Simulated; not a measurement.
O on the 1x1 (001) surface of tetragonal MoSi2 (cut with top plane Si), one in a 2x2 cell: adsorption energies (eV for each) against ½ O2(g) (plane waves, PAW). Structures relaxed with PBE; the other functionals are single points on them, with slab and gas at the same level. No dispersion, zero-point or thermal terms. Rows are starts at which the adsorbate stayed.

Host crystal: tetragonal MoSi2, a metal or without a clear band gap (PBE).

Set-up: 25 atoms, 6.3 Å thick at the start under the adsorbate (thin: gaps and levels are the slab's own); mesh 5x5x1; 0.1 eV smearing; dipole correction on; 12 atoms held, the rest relaxed; each run with such symmetry as its start has; spin where the adsorbate may keep a moment, no spin-orbit, no U, no dispersion correction.

| site | PBE | RPBE | r2SCAN |
|---|---|---|---|
| top Si | -2.38 | -2.27 | -2.44 |
| over Mo at depth 1.2 Å | -1.96 | -1.74 | -1.73 |
| bridge Si-Si (span 3.2 Å) | -2.71 | -2.54 | -2.75 |

RPBE moves the energies by 0.17 eV on average against PBE and puts 'bridge Si-Si (span 3.2 Å)' lowest, as PBE does. r2SCAN weakens the binding over Mo (-1.73 against -1.96 eV with PBE) and slightly strengthens it at the other two sites, so the shifts partly cancel to a signed mean of +0.05 eV; it puts 'bridge Si-Si (span 3.2 Å)' lowest, as PBE does.

The program is an electronic-structure code.
